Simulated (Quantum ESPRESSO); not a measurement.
# Convergence test for Sr2InPd2 (C2/c, 10 atoms in the cell)

```
CELL_PARAMETERS angstrom
      5.24350    -3.01750     0.00000
      5.24350     3.01750     0.00000
     -1.96436     0.00000     8.07037
ATOMIC_POSITIONS crystal
  Sr 0.21184 0.49104 0.35214
  Sr 0.50896 0.78816 0.14786
  Sr 0.78816 0.50896 0.64786
  Sr 0.49104 0.21184 0.85214
  Pd 0.99746 0.26880 0.00301
  Pd 0.73120 0.00254 0.49699
  Pd 0.00254 0.73120 0.99699
  Pd 0.26880 0.99746 0.50301
  In 0.86550 0.13450 0.25000
  In 0.13450 0.86550 0.75000
```

Level of theory: PBEsol, GBRV 1.5 ultrasoft (PBESOL) pseudopotentials (plane waves; Quantum ESPRESSO).

The starting cell comes from a database of published, mostly measured structures (it also holds non-ambient and calculated ones), without a prior relaxation at this level. Spin polarisation is off. Without a gap this mesh is coarse (it stands for a supercell whose shortest vector is 17 Å).

Held fixed: occupations = smearing; smearing = gauss; degauss = 0.0073499 Ry; K_POINTS = automatic 3 3 2 0 0 0; conv_thr = 1e-09 Ry. Moved along with it: ecutrho.

ΔF is the free energy per atom less that of the last row (52 Ry).

```
ecutwfc  ΔF (meV/atom)  pressure (GPa)  largest force (eV/Å)  plane waves  iterations
-------  -------------  --------------  --------------------  -----------  ----------
16 Ry          28737.4         -573.43                 1.635         1894          17
20 Ry           8331.7         -227.15                 0.677         2616          15
24 Ry           2130.8          -80.14                 0.144         3445          15
28 Ry            438.9          -23.80                 0.105         4347          15
32 Ry              [?]           -5.84                 0.149         5285          14
36 Ry             20.7           -1.99                 0.147         6308          14
40 Ry             14.2           -1.81                 0.146         7403          14
46 Ry              [?]           -1.82                 0.146         9130          14
52 Ry             0.00           -1.58                 0.146        10923          15
```

**Question.** Complete the blanks.

**Answer.** 
- 32 Ry, ΔF (meV/atom): 71.8
- 46 Ry, ΔF (meV/atom): 4.0
